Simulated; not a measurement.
K: pressure series

Base system: K in the bcc (W type) structure (space group Im-3m, No. 229; a = 5.279 Å).

Cell and atoms are relaxed at each pressure.

Levels (PAW): PBE (420 eV, scalar-relativistic without spin-orbit coupling); r2SCAN (500 eV, no SOC).

The base cell above is that of PBE; each level relaxes its own structures.

```csv
case,"volume per atom, PBE","volume per atom, r2SCAN"
pressure 0.3 GPa,68.58 Å³,70.97 Å³
pressure 0.7 GPa,63.62 Å³,…
pressure 1.5 GPa,57.02 Å³,58.64 Å³
pressure 3 GPa,49.60 Å³,50.83 Å³
pressure 5 GPa,43.65 Å³,…
pressure 7.5 GPa,38.89 Å³,39.76 Å³
pressure 10 GPa,35.54 Å³,…
```

**Question.** Some entries are withheld; estimate them.

**Answer.** 
- pressure 0.7 GPa, volume per atom, r2SCAN: 65.65 Å³
- pressure 5 GPa, volume per atom, r2SCAN: 44.64 Å³
- pressure 10 GPa, volume per atom, r2SCAN: 36.30 Å³

PBE lies below r2SCAN in every row, by 0.76 Å³ to 2.39 Å³. They put the cases in the same order.

Load acts through the strain it causes; cell and atoms are relaxed under it. Stability against distortions was not tested. No other phases were tried under pressure.
